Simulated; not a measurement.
**SiO2 (space group P3_121, No. 152)**

```
SiO2
1.0
    4.94845     0.00000     0.00000
   -2.47422     4.28548     0.00000
    0.00000     0.00000     5.44126
Si O
3 6
Cartesian
  2.32712   0.00000   4.53438
 -1.16356   2.01534   0.90688
  1.31067   2.27014   2.72063
  1.38032   1.14468   3.88846
  3.26697   0.62305   0.26096
  2.77538   2.51775   2.07471
 -1.09390   3.14081   5.18030
  0.30116   1.76773   1.55280
  0.79275   3.66243   3.36655
```

Level of theory: PBEsol, no spin-orbit coupling, earlier PAW set. Γ-centred 8×8×6 mesh, Fermi–Dirac width 0.05 eV.

```yaml
volume_per_atom: 12.82 Å³
density: 2.59 g/cm³
band_gap: 5.72 eV, indirect, K → Γ
Electron mass (principal values): 0.50 mₑ
Lowest conduction-band minima above the VBM: Γ 5.72 eV
total_energy: -582.209 eV/atom (σ→0; compares only within this code and set-up)
```

Masses are band curvatures over ±0.01 Å⁻¹ around the edge. One number stands for values within 4 % of each other. Whether these cells are dynamically stable was not tested.
